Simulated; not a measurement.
For Cs2O (R-3m, No. 166), LDA (plane waves, PAW) gives:

```
Property                   Value
------------------  ------------
lattice constant a       4.005 Å
c axis length           19.411 Å
cohesive energy     3.13 eV/atom
```

Question: What does PBE-D3(BJ) (PAW) give for the same quantities?

Answer: 
- lattice constant a: 4.184 Å (grows by 4.5 %)
- lattice parameter c: 20.068 Å (increases by 3.4 %)
- cohesive energy: 2.66 eV/atom (falls by 0.47 eV/atom)

Changes are worked out from the printed values.

Unless a cell is named, each level is at its own relaxed cell (LDA 29.96, PBE-D3(BJ) 33.80 Å³/atom).

The program's density-functional and Hartree–Fock values are scalar-relativistic unless marked +SOC, with PAW data made under PBE.
